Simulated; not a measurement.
Starting structure for Li on the (0001) surface of wurtzite GaN (2x2 with 3 H on 4 top atoms; a constructed slab, bottom: 3 H on 4 bottom sites), one in a cell of 36 Å², started at the site 'hollow H-H-H'.

Host crystal: wurtzite GaN, with a band gap (PBE, scalar-relativistic without spin-orbit coupling).

```
CELL_PARAMETERS angstrom
      6.43695     0.00000     0.00000
     -3.21848     5.57456     0.00000
      0.00000     0.00000    33.00000
ATOMIC_POSITIONS crystal
  N  0.33363 0.16637 0.32521
  N  0.83273 0.16637 0.32520
  N  0.33363 0.66727 0.32520
  N  0.83333 0.66667 0.32295
  Ga 0.16665 0.33335 0.34415
  Ga 0.67412 0.34820 0.34302
  Ga 0.15180 0.82588 0.34302
  Ga 0.67409 0.82591 0.34303
  N  0.16667 0.33333 0.40304
  N  0.66667 0.33333 0.40304
  N  0.16667 0.83333 0.40304
  N  0.66667 0.83333 0.40304
  Ga 0.33333 0.16667 0.42262
  Ga 0.83333 0.16667 0.42262
  Ga 0.33333 0.66667 0.42262
  Ga 0.83333 0.66667 0.42262
  N  0.33312 0.16688 0.48213
  N  0.83356 0.16649 0.48230
  N  0.33351 0.66644 0.48230
  N  0.83313 0.66687 0.48236
  Ga 0.16689 0.33311 0.50215
  Ga 0.66624 0.33318 0.50199
  Ga 0.16682 0.83376 0.50199
  Ga 0.66670 0.83330 0.50237
  N  0.16712 0.33288 0.56158
  N  0.66570 0.33280 0.56148
  N  0.16720 0.83430 0.56148
  N  0.66662 0.83338 0.56251
  Ga 0.33338 0.16662 0.58276
  Ga 0.83586 0.17189 0.58136
  Ga 0.32811 0.66414 0.58136
  Ga 0.83596 0.66404 0.58131
  N  0.33336 0.16664 0.64136
  N  0.83547 0.17096 0.64146
  N  0.32904 0.66453 0.64146
  N  0.83552 0.66448 0.64142
  Ga 0.16912 0.33088 0.66457
  Ga 0.66182 0.33092 0.66457
  Ga 0.16908 0.83818 0.66457
  Ga 0.66670 0.83330 0.64964
  H  0.33203 0.16797 0.29412
  H  0.83594 0.16797 0.29411
  H  0.33203 0.66406 0.29411
  H  0.16612 0.33388 0.71184
  H  0.66790 0.33411 0.71184
  H  0.16589 0.83210 0.71184
  Li 0.00004 0.49996 0.73548
```

Method: PBE (plane waves to 420 eV, PAW).

Model: 47-atom slab, 13.8 Å thick at the start with caps and adatoms under the adsorbate (thin: gaps and levels are the slab's own), 4x4x1 mesh, Fermi-Dirac 0.01 eV, dipole correction, 23 atoms held, the rest relaxed; start symmetry kept, larger cells not searched; spin-polarised, no spin-orbit, no U, no dispersion correction. Held atoms (counted from 1): 1, 2, 3, 4, 5, 6, 7, 8, 9, 10, 11, 12, 13, 14, 15, 16, 17, 18, 19, 20, 41, 42, 43.

Task: Which atoms move most when this structure relaxes, how far, and what energy is gained?

Result: the energy falls by 0.89 eV. The run ends with a moment of 1.0 μB a cell. At the end it is bonded to 3 Ga + 3 H. In PBE it is, or lies within 0.03 eV of, the lowest of the starts that converged. Moves over a fifth of the largest (Å, atoms counted from 1):

```
atom     Δx     Δy     Δz
----  -----  -----  -----
Ga40   0.00   0.00   0.44
Li47   0.00   0.00  -0.30
Ga37  -0.03   0.02  -0.12
Ga38   0.03   0.02  -0.12
Ga39   0.00  -0.03  -0.12
H44   -0.08   0.05  -0.04
H45    0.08   0.05  -0.04
H46    0.00  -0.10  -0.04
```

Path of the relaxation:

```tsv
step	E − E_final (eV)
1	0.885
2	0.324
3	0.029
4	0.003
5	0.000
6	0.000
```
